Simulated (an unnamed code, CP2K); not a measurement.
A CP2K input for a self-consistent single point of BaSr3 (Fm-3m, 4 atoms in the cell) (DFT PBEsol, GPW, DZVP-MOLOPT-SR-GTH basis, GTH-PBE potentials (GTH_POTENTIALS)):

```
&GLOBAL
  PROJECT scf
  RUN_TYPE ENERGY_FORCE
  PRINT_LEVEL LOW
&END GLOBAL
&FORCE_EVAL
  METHOD Quickstep
  STRESS_TENSOR ANALYTICAL
  &DFT
    BASIS_SET_FILE_NAME BASIS_MOLOPT
    POTENTIAL_FILE_NAME GTH_POTENTIALS
    &QS
      METHOD GPW
      EPS_DEFAULT 1E-10
    &END QS
    &MGRID
      CUTOFF 500
      REL_CUTOFF 50
      NGRIDS 5
    &END MGRID
    &SCF
      SCF_GUESS ATOMIC
      EPS_SCF 1E-7
      MAX_SCF 100
      ADDED_MOS 8
      &DIAGONALIZATION
        ALGORITHM STANDARD
      &END DIAGONALIZATION
      &MIXING
        METHOD BROYDEN_MIXING
        ALPHA 0.2
        NBUFFER 10
      &END MIXING
      &SMEAR ON
        METHOD FERMI_DIRAC
        ELECTRONIC_TEMPERATURE [K] 1160.45
      &END SMEAR
    &END SCF
    &KPOINTS
      SCHEME MONKHORST-PACK 8 8 8
      GAMMA_CENTERED T
    &END KPOINTS
    &XC
      &XC_FUNCTIONAL
        &PBE
          PARAMETRIZATION PBESOL
        &END PBE
      &END XC_FUNCTIONAL
    &END XC
    &PRINT
      &MO
        EIGENVALUES T
        OCCUPATION_NUMBERS T
        NDIGITS 8
        FILENAME mo
        &EACH
          QS_SCF 0
        &END EACH
        ADD_LAST NUMERIC
      &END MO
      &MULLIKEN OFF
      &END MULLIKEN
    &END PRINT
  &END DFT
  &SUBSYS
    &CELL
      ABC 6.69901700 6.69901597 6.69901618
      ALPHA_BETA_GAMMA 60.00000378 60.00000088 59.99999984
      PERIODIC XYZ
    &END CELL
    &COORD
      SCALED
      Ba       0.00000000     0.00000000     0.00000000
      Sr       0.25000000     0.25000000     0.25000000
      Sr       0.75000000     0.75000000     0.75000000
      Sr       0.50000000     0.50000000     0.50000000
    &END COORD
    &KIND Ba
      BASIS_SET DZVP-MOLOPT-SR-GTH
      POTENTIAL GTH-PBE-q10
    &END KIND
    &KIND Sr
      BASIS_SET DZVP-MOLOPT-SR-GTH
      POTENTIAL GTH-PBE-q10
    &END KIND
  &END SUBSYS
  &PRINT
    &FORCES ON
    &END FORCES
    &STRESS_TENSOR ON
    &END STRESS_TENSOR
  &END PRINT
&END FORCE_EVAL
```

Problem. Translate this input to the unnamed code.

Solution. This is the input that was run; spellings and numerical settings could be chosen otherwise.

Unnamed-code input:
```yaml
crystal:
  lattice:
    - [0.000000, 4.736920, 4.736920]
    - [4.736920, 0.000000, 4.736920]
    - [4.736920, 4.736920, 0.000000]
  atoms:
    - { symbol: Ba, position: [0.000000, 0.000000, 0.000000] }
    - { symbol: Sr, position: [0.250000, 0.250000, 0.250000] }
    - { symbol: Sr, position: [0.750000, 0.750000, 0.750000] }
    - { symbol: Sr, position: [0.500000, 0.500000, 0.500000] }
basis:
  ecutwfc: 420.0
kpoints:
  mp_grid: { grid: [8, 8, 8] }
hamiltonian:
  xc: pbesol
  pseudopotentials: { paw: { folder: ./paw }, kind: paw }
scf:
  occupations: { method: fermi_dirac, width: 0.1 }
output:
  forces: true
  eigenvalues: true
  stress: true
```

Basis, cutoffs, solver keys and any potentials are the target program's own. This input uses DFT, PBEsol, plane waves, PAW files made with PBE. Both were run: pressure 0.97 GPa in CP2K and 0.00 in the unnamed code. The unnamed code's pressure is the one without its finite-basis correction.

On the unnamed code: the starting cell comes from a database of computed structures (which also holds hypothetical and non-ambient phases and stackings), without a prior relaxation at this level. Its lattice was rescaled by a random factor within 2.5 % of one. For this run, on top of that: lattice scaled by 0.98.

On CP2K: the starting cell comes from a database of computed structures (which also holds hypothetical and non-ambient phases and stackings), without a prior relaxation at this level. Its lattice was rescaled by a random factor within 2.5 % of one. For this run, on top of that: lattice scaled by 0.98. Values carry the incompleteness of an atom-centred basis. The potentials were made for another functional than the one used.
